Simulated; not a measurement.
A periodic model of molten Hf₁₈O₃₃N₂: The frame is taken from the liquid, at a set temperature of 3300 K (mean kinetic temperature of the stretch 3276 K), run with the CHGNet potential and a short-range wall. O and N atoms were pushed apart under 1.9 Å during the dynamics, to hinder bonds among them. The volume is set by the preparation, not predicted. It is a model cell: composition and starting density were chosen by hand, and all elements were melted together. The stretch lasted under a few ps.

```
CELL_PARAMETERS angstrom
      8.80429     0.00000     0.00000
      0.00000     8.80429     0.00000
      0.00000     0.00000     8.80429
ATOMIC_POSITIONS crystal
  Hf 0.84634 0.59658 0.43560
  Hf 0.19874 0.86386 0.43930
  Hf 0.55565 0.26581 0.31240
  Hf 0.40144 0.33239 0.97683
  Hf 0.18592 0.72582 0.90251
  Hf 0.05084 0.43602 0.82159
  Hf 0.13995 0.47208 0.27138
  Hf 0.19129 0.06577 0.15823
  Hf 0.47830 0.71918 0.22053
  Hf 0.71951 0.22236 0.85926
  Hf 0.83878 0.92832 0.14286
  Hf 0.43450 0.50747 0.65789
  Hf 0.35776 0.11130 0.71357
  Hf 0.75179 0.65469 0.81879
  Hf 0.75077 0.47697 0.14572
  Hf 0.63422 0.91186 0.55107
  Hf 0.90469 0.93688 0.75421
  Hf 0.97242 0.22707 0.47028
  O  0.85244 0.44057 0.92209
  O  0.11164 0.36232 0.53717
  O  0.21648 0.61026 0.71065
  O  0.68671 0.71205 0.10702
  O  0.29290 0.90080 0.73719
  O  0.04458 0.95257 0.29824
  O  0.60214 0.27656 0.08662
  O  0.44593 0.00737 0.47228
  O  0.10118 0.24612 0.22931
  O  0.36309 0.26488 0.20291
  O  0.54719 0.69710 0.75041
  O  0.31803 0.88847 0.26624
  O  0.05937 0.67081 0.35406
  O  0.85237 0.77100 0.57434
  O  0.11977 0.09384 0.57958
  O  0.78898 0.33861 0.31267
  O  0.76095 0.86801 0.88907
  O  0.17670 0.46776 0.02743
  O  0.93441 0.55821 0.18018
  O  0.55788 0.42355 0.83024
  O  0.55179 0.08401 0.81076
  O  0.64315 0.61356 0.35476
  O  0.37806 0.71834 0.02046
  O  0.92977 0.28069 0.71095
  O  0.01883 0.89290 0.02807
  O  0.25704 0.32509 0.78312
  O  0.68141 0.96731 0.33891
  O  0.78942 0.49396 0.62836
  O  0.34723 0.61452 0.41208
  O  0.97823 0.68281 0.78542
  O  0.29203 0.11129 0.96124
  O  0.50762 0.35074 0.52184
  O  0.86815 0.10609 0.01542
  N  0.48655 0.48821 0.14826
  N  0.79655 0.05912 0.59899
```

Calculation: PBE, scalar-relativistic without spin-orbit coupling (plane waves to 420 eV, PAW). Sampling: the zone centre alone; Fermi-Dirac width 0.1 eV; no spin polarisation.

Task: What static pressure (without the ions' kinetic part) does the frame have on this sampling and cutoff?

Result: 4.92 GPa

Task: List the forces that the calculation returns.

Result: 
```tsv
atom	Fx	Fy	Fz
Hf1	0.05	-0.51	2.27
Hf2	-0.48	-2.28	3.22
Hf3	-1.70	-0.69	1.75
Hf4	-1.66	1.60	4.23
Hf5	3.29	2.74	0.06
Hf6	1.24	0.02	-3.87
Hf7	3.72	1.34	-1.05
Hf8	1.98	-0.69	-2.20
Hf9	0.17	-3.15	-0.12
Hf10	2.86	1.67	-0.24
Hf11	-1.93	-1.45	0.85
Hf12	-1.89	2.42	-1.69
Hf13	-3.87	-1.60	-1.54
Hf14	-1.44	-4.90	0.11
Hf15	-7.22	0.01	-4.18
Hf16	-0.30	-0.20	-1.26
Hf17	5.89	1.53	-2.30
Hf18	-2.03	-3.51	1.60
O19	-2.95	0.34	2.36
O20	1.41	4.61	-2.71
O21	1.60	-1.62	1.03
O22	2.17	1.44	-1.54
O23	-1.76	-0.85	0.32
O24	-2.46	1.02	0.88
O25	4.06	-3.47	-3.63
O26	-1.51	1.25	3.03
O27	-3.43	1.51	2.42
O28	-1.68	-2.38	1.49
O29	-0.39	0.68	-3.20
O30	0.17	1.54	-2.35
O31	1.30	1.44	3.23
O32	-1.43	2.63	0.91
O33	1.27	-3.26	-0.66
O34	0.62	-1.47	2.67
O35	-1.96	0.74	0.75
O36	-0.26	0.92	-0.66
O37	4.40	0.44	0.91
O38	0.79	-1.49	0.38
O39	0.64	0.70	-0.01
O40	1.17	0.57	1.49
O41	-2.12	0.81	-1.15
O42	-0.99	-2.20	2.10
O43	4.67	-2.17	-2.23
O44	2.42	-0.29	-1.10
O45	1.49	-0.40	-2.65
O46	-0.15	1.09	-0.27
O47	-0.62	1.39	0.26
O48	0.45	0.50	2.15
O49	-0.18	-0.12	-0.34
O50	-0.40	-1.47	-0.56
O51	-2.11	2.40	-1.52
N52	0.03	1.67	1.07
N53	-0.94	1.12	1.49
```
(forces in eV/Å)
